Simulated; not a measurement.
For antifluorite Li2Te, LDA (plane waves, PAW) gives:

```
Item                               Value
------------------------------  --------
equilibrium lattice constant a   6.344 Å
bulk modulus                    29.7 GPa
band gap at the measured cell    2.38 eV
```

### Question
What does r²SCAN+SOC (plane waves, PAW) give for the same quantities?

### Answer

- lattice constant a: 6.513 Å (grows by 2.7 %)
- bulk modulus: 26.7 GPa (falls by 10 %)
- band gap at the measured cell: 2.68 eV (rises by 0.30 eV)

For comparison: lattice constant a 6.517 Å (measured, temperature not stated, not corrected to a static lattice; as tabulated in Syrotyuk et al. (2015), arXiv:1510.06546).

Changes are worked out from the printed values.

Unless a cell is named, each level is at its own relaxed cell (LDA 21.28, r²SCAN+SOC 23.02 Å³/atom).

Levels without +SOC have no spin–orbit coupling; where heavier elements are present it shifts gaps, mostly down, and can invert bands. Density-functional gaps are differences of (generalised) Kohn–Sham levels.

The program's density-functional and Hartree–Fock values are scalar-relativistic unless marked +SOC, with PAW data made under PBE.
